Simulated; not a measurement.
Take Ge in the diamond structure (space group Fd-3m, No. 227) as the base.

```
Ge
1.0
    0.00000     2.88084     2.88084
    2.88084     0.00000     2.88084
    2.88084     2.88084     0.00000
Ge
2
Direct
  0.50000   0.50000   0.50000
  0.75000   0.75000   0.75000
```

The other end (x = 1) is Cd in the diamond structure (space group Fd-3m, No. 227; a hypothetical phase, not in the database extracts checked): 37.48 Å³/atom, gap zero; this end may not be an ambient phase.

Method: PBE (plane waves to 420 eV, PAW, no spin-orbit coupling).

Cd replaces a fraction x of Ge; each row is one arrangement (x, atoms in the cell, starting space group or random), fully relaxed.

One change was made to it. Results:

```tsv
quantity	base	after
shortest interatomic distance	2.495 Å	2.457 Å
mixing energy (to 0.01 eV only: unlike meshes or grids) (against an end that may be hypothetical)	–	+0.10 eV/atom
deviation of the volume from the linear (Vegard-type) interpolation	–	-4.1 %
```

**Question.** Name the change that was made.
(A) x(Cd) = 0.833, 6 atoms, Imm2
(B) x(Cd) = 0.25, 4 atoms, P-4m2
(C) x(Cd) = 0.5, 6 atoms, P3m1
(D) x(Cd) = 0.625, 8 atoms, R3m

**Answer.** B, x(Cd) = 0.25, 4 atoms, P-4m2. For comparison, the shortest interatomic distance in the other runs: x(Cd) = 0.833, 6 atoms, Imm2 gives 2.701 Å; x(Cd) = 0.625, 8 atoms, R3m gives 2.650 Å; x(Cd) = 0.5, 6 atoms, P3m1 gives 2.540 Å.

Each cell is one ordered arrangement of few atoms, which overstates ordering effects compared with a random alloy. Whether these cells are dynamically stable was not tested. All final runs are without spin polarisation. Under x(Cd) = 0.25, 4 atoms, P-4m2, x(Cd) = 0.833, 6 atoms, Imm2 and x(Cd) = 0.625, 8 atoms, R3m and more the cell changed shape so far that it is another structure. The zero or small gap of Ge can change with the level of theory.

The program is a first-principles code.
